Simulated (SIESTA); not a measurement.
A self-consistent single point of HfZn2 (Fd-3m, 6 atoms in the cell) with SIESTA.

Method of the run: GGA PBEsol, numerical atomic orbitals DZP, PseudoDojo PBEsol standard norm-conserving potentials (rewritten from UPF to PSML) in SIESTA.

```
HfZn2
1.0
    0.00000     3.55564     3.55564
    3.55564     0.00000     3.55564
    3.55564     3.55564     0.00000
Hf Zn
2 4
Cartesian
  5.33346   5.33346   5.33346
  3.55564   3.55564   3.55564
  2.66673   2.66673   0.88891
  2.66673   0.88891   2.66673
  0.88891   0.88891   0.88891
  0.88891   2.66673   2.66673
```
Moments meant for the start (each program seeds them in its own way; μB, in the order of the atoms Hf Hf Zn Zn Zn Zn): 1.0 1.0 0.0 0.0 0.0 0.0.

Reference input (self-consistent single point, DFT, LDA PW92, numerical atomic orbitals DZP, PseudoDojo LDA standard norm-conserving potentials (rewritten from UPF to PSML)): XC.functional = LDA; XC.authors = PW92; potentials = PseudoDojo LDA standard; PAO.BasisSize = DZP; PAO.EnergyShift = 0.005 Ry; MeshCutoff = 350 Ry; kgrid.MonkhorstPack = 5 5 5; OccupationFunction = FD; ElectronicTemperature = 1160.45 K; Spin = polarized; DM.InitSpin = [1 +1.00, 2 +1.00, 3 +0.00, 4 +0.00, 5 +0.00, 6 +0.00]; MaxSCFIterations = 150. This run's input differs from it in these lines:

```diff
@@ -1,2 +1,2 @@
-# files in the folder: Hf.psml Zn.psml (PseudoDojo LDA standard)
+# files in the folder: Hf.psml Zn.psml (PseudoDojo PBEsol standard)
 SystemName  HfZn2
@@ -26,4 +26,4 @@
 
-XC.functional                LDA
-XC.authors                   PW92
+XC.functional                GGA
+XC.authors                   PBEsol
 PAO.BasisSize                DZP
```

Log, with long lists cut:

```
        iscf     Eharris(eV)        E_KS(eV)     FreeEng(eV)     dDmax    Ef(eV) dHmax(eV)
   scf:    1   -25447.667524   -25689.758878   -25690.004030  1.273789 -1.164650 39.686068
     spin moment: {S} , |S| = {        0.0        0.0    0.58623 }     0.58623
   scf:    2   -25848.483417   -25786.996204   -25787.163051  0.334467 -1.725537 17.179077
     spin moment: {S} , |S| = {        0.0        0.0    1.11673 }     1.11673
   scf:    3   -25809.842784   -25800.848314   -25801.008792  0.092783 -1.697805  7.263865
     spin moment: {S} , |S| = {        0.0        0.0    1.15799 }     1.15799
   [... lines left out ...]
     spin moment: {S} , |S| = {        0.0        0.0    0.25867 }     0.25867
   scf:   30   -25803.603890   -25803.603626   -25803.799986  0.000951 -2.121893  0.000064
     spin moment: {S} , |S| = {        0.0        0.0    0.27409 }     0.27409
   scf:   31   -25803.603643   -25803.603634   -25803.799986  0.000031 -2.121885  0.000051
     spin moment: {S} , |S| = {        0.0        0.0    0.27459 }     0.27459
   scf:   32   -25803.603638   -25803.603636   -25803.799986  0.000007 -2.121884  0.000049
     spin moment: {S} , |S| = {        0.0        0.0    0.27470 }     0.27470
SCF Convergence by DM+H criterion
max |DM_out - DM_in|         :     0.0000066762
max |H_out - H_in|      (eV) :     0.0000488609
SCF cycle converged after 32 iterations

Using DM_out to compute the final energy and forces

siesta: E_KS(eV) =           -25803.6036

siesta: E_KS - E_eggbox =    -25803.6036

siesta: Atomic forces (eV/Ang):
     1    0.000124    0.000124    0.000124
     2   -0.000124   -0.000124   -0.000124
     3    0.000000   -0.000000   -0.000000
     4    0.000000    0.000000    0.000000
     5   -0.000000    0.000000   -0.000000
     6   -0.000000   -0.000000    0.000000
   Tot   -0.000000   -0.000000   -0.000000
   Max    0.000124
   Res    0.000071    sqrt( Sum f_i^2 / 3N )
   Max    0.000124    constrained

   [... lines left out ...]
siesta: FreeEng =    -25803.799986
siesta: Cell volume =         89.904669 Ang**3
siesta:          66.07393594         66.07001973  kBar
   [... lines left out ...]

mulliken: Qtot =       51.863

Mulliken Atomic Populations:
Atom #   charge [q] valence [e]      Sz [e]  Species
     1    -0.716401   12.716401    0.131136  Hf
     2    -0.716401   12.716401    0.131136  Hf
     3     0.358166   19.641834    0.003107  Zn
     4     0.358166   19.641834    0.003107  Zn
     5     0.358303   19.641697    0.003105  Zn
     6     0.358166   19.641834    0.003107  Zn
 Total     0.000000                0.274697
```

The run converged in 32 iterations. Against the reference run the pressure goes from 0.41 to 6.61 GPa and the size of the net moment goes from 0.00 to 0.05 μB/atom.

The starting cell comes from a database of computed structures (which also holds hypothetical and non-ambient phases and stackings), without a prior relaxation at this level. Its lattice was rescaled by a random factor within 2.5 % of one. The moments shrank to a small part of their start. So weak an itinerant moment in a metal is sensitive to the k-mesh and the smearing, and only one 5 × 5 × 5 mesh and one electronic temperature were run, so its appearance with PBEsol isn't a settled difference between the functionals. Values carry the incompleteness of an atom-centred basis. With a pressure of about 7 GPa the cell is away from its equilibrium volume at this level.

Cost on one core of a shared machine: roughly 2 min.
